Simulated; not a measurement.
**Input and output of a self-consistent single point for CsBr (P1, 2 atoms in the cell) (unnamed code)**

Method: HSE06, default PAW files made with PBE (plane waves; the unnamed code).

Input:

Unnamed-code input:
```yaml
crystal:
  lattice:
    - [4.325620, 0.000000, 0.000000]
    - [0.000000, 4.325620, 0.000000]
    - [0.000000, 0.000000, 4.325620]
  atoms:
    - { symbol: Cs, position: [0.005082, 0.012150, -0.016521] }
    - { symbol: Br, position: [0.494918, 0.487850, 0.516521] }
basis:
  ecutwfc: 30.9 Ry
kpoints:
  mp_grid: { grid: [4, 4, 4], shift: [0.5, 0.5, 0.5] }
hamiltonian:
  xc: hse06
  pseudopotentials: { kind: paw }
scf:
  occupations: { method: fixed }
output:
  forces: true
  eigenvalues: true
  stress: true
```

The program printed (abridged):

```
WARN output.stress: scf.convergence.dr2_threshold = 1e-7 eV (the SCF's general default) is looser than the 2e-10 eV advised for a printed stress (1e-10 eV for …
WARN output.stress: scf.exx.energy_threshold = 1e-6 eV is looser than the 2e-8 eV advised for a stress under a hybrid functional (1e-8 eV for each atom of the …
WARN dft: RAYON_NUM_THREADS=1 ignored (pool sized by the plan → 1); use --threads N
Pseudopotentials: kind: paw
Pseudopotential: Cs, paw, valence charge 9
Pseudopotential: Br, paw, valence charge 7
davidson cushion auto → on  (no smearing: the cushion is to keep the highest requested band from converging to the state above it …
Crystal: 2 atoms, lattice volume = 80.937 Å³
Basis set: ecut = 420.4159175005146 eV, 1575 PW (Γ), exchange–correlation on 60×60×60 points (8 copies of the dense FFT grid, shifted against one another)
Bands: 12, of which v1, the nominal top of the filled ones, is band 8 counted from 1 (7 counted from 0)
Symmetry: 1 space group operations
Space group: P1 (ITA 1), of the structure as read, at distance tolerance 4.3e-5 Å
k-points: 32 of 64 (time reversal used)
PAW frozen core: Cs, regenerated for the run's functional, and the local potential with it
PAW frozen core: Br, regenerated for the run's functional, and the local potential with it
Initial density: superposition of atomic densities (neutral atoms: chi_scale 0, normalization atom), corrected by the library's trained network
Initial wavefunctions: pseudopotential atomic-orbital guess
Eigensolver: davidson
Functional: x = pbe(κ = 0.804, μ = 0.2195149727645171), c = pbe(β = 0.06672455060314922), warm-up for x = pbe(κ = 0.804, μ = 0.2195149727645171) + 0.25 (exact − pbe) at short range (hse, ω = 0.20786987370883472 Å⁻¹), c = pbe(β = [...]
   [... inner SCF lines left out ...]
SCF 1 stopped early in 2 iterations: F = -8457.460301 eV  dr2 = 3.44e-5
Functional: x = pbe(κ = 0.804, μ = 0.2195149727645171) + 0.25 (exact − pbe) at short range (hse, ω = 0.20786987370883472 Å⁻¹), c = pbe(β = 0.06672455060314922); HSE06 as pw.x's `hse` composes it (authors' and Libxc's form: `xc: wpbeh`)
Exchange kernel: α = 0.2500, screened, ω = 0.2079 Å⁻¹, Wigner–Seitz truncation, v(0) = 1040.4588 eV·Å³, q-mesh 4×4×4, nearest image of the exchange supercell L = 17.30 Å, pair-density grid 18×18×18, without the augmentation charges, whose exchange [...]
SCF 2 stopped early in 6 iterations: F = -8464.447005 eV  dr2 = 1.15e-7
hybrid outer 1: dexx = +2.313e-3 eV, tail = 8.27e-6 eV
Exchange kernel: α = 0.2500, screened, ω = 0.2079 Å⁻¹, Wigner–Seitz truncation, v(0) = 1040.4588 eV·Å³, q-mesh 4×4×4, nearest image of the exchange supercell L = 17.30 Å, pair-density grid 18×18×18, without the augmentation charges, whose exchange [...]
SCF 3 converged in 4 iterations: F = -8464.447300 eV  dr2 = 3.38e-10
hybrid outer 2: dexx = +1.387e-7 eV, tail = 3.81e-9 eV, Δε = 5.93e-4 eV (about 1.10e-5 eV left of the loop's levels), ΔF = 1.66e-4 eV/Å (tail 8.27e-5)
hybrid SCF converged: 2 outer / 10 inner (+2 warm-up), last move |dexx| = 1.39e-7 eV, tail = 3.81e-9 eV
Stability not checked (fock_operator)
Free energy (F): -8464.447300 eV
Frozen-core exchange: fock
Harris-Foulkes:  -8464.447300 eV  (|F-HF|=1.22e-10)
Internal energy: -8464.447300 eV  (E = F + TS)
E sigma→0 (E₀):  -8464.447300 eV
Fermi energy:    1.882382 eV
--- Per-component energies (eV) ---
  E_band       = -80.636079
  E_kinetic    = 276.458648
  E_local      = -425.130786  (includes V_loc(G=0)·N_el)
  E_nonlocal   = 100.054932
  E_hartree    = 126.074850
  E_xc         = -349.082602
  E_vxc        = -185.977090  (∫ρ·V_xc dr)
  E_exx        = -29.489694  (= α·E_x^exact, valence–valence)
  E_paw        = -7381.479515  (= ΣΔE_a)
  E_vpaw       = -39.211877  (= ΣTr[D̂ρ^β])
  E_aug_tail   = -0.000002  (compensation charges beyond the density's cutoff)
  E_ewald      = -781.332111
  E_core_change = -0.521018  (= ΣΔE_core)
  E_smearing   = -0.000000  (= −TS)
  E_closure    = -0.000001  (closes the sum)
  Σ components = -8464.447300   (vs F -8464.447300, Δ=-1.82e-12)
--- Forces (eV/Å), atoms counted from 1 ---
  atom   1  Cs    -0.03619769    -0.08436188     0.11179063
  atom   2  Br     0.03621326     0.08437583    -0.11180821
  max |Σ_I F_I| component: 1.76e-5 eV/Å
--- Stress (GPa, compression-positive) ---
        0.467591       0.040811      -0.054237
        0.040811       0.449888      -0.126754
       -0.054237      -0.126754       0.433139
  P = ⅓ Tr σ = 0.4502 GPa (4.502 kbar)
  The stress holds the Pulay correction. Without it, at fixed plane waves, as pw.x and ABINIT print it: P = 0.4237 GPa
--- Band table (eV; the first three rows and the last of 32) ---
  k-point 0: bands = ["-19.0291", "-11.3208", "-4.7415", "-4.7391", "-4.6395", "1.6212", "1.8740", "1.8816", "8.5829", "8.7853", "8.8024", "11.8462"]
  k-point 1: bands = ["-18.9922", "-11.3058", "-5.0303", "-4.6713", "-4.6543", "1.0307", "1.7113", "1.8670", "9.3083", "9.7687", "10.4145", "11.3413"]
  k-point 2: bands = ["-18.9922", "-11.3061", "-5.0287", "-4.6716", "-4.6543", "1.0300", "1.7109", "1.8636", "9.3214", "9.7654", "10.4407", "11.3192"]
  k-point 31: bands = ["-18.9920", "-11.3074", "-5.0258", "-4.6736", "-4.6541", "1.0314", "1.6992", "1.8767", "9.3017", "9.7859", "10.3685", "11.4201"]
```

The run converged, with 12 iterations in all over 3 SCF loops.

The starting cell comes from a database of computed structures (which also holds hypothetical and non-ambient phases and stackings), without a prior relaxation at this level. Its atoms were displaced at random from the sites of space group no. 221. The unnamed code's pressure includes its estimate of the finite-basis (Pulay) stress. The shifted mesh leaves out Γ, and another mesh or the band path of this cell gives a smaller gap than the levels printed here, so a gap read off them is not converged in the mesh.

Cost on one core of a shared machine: roughly 60 s.
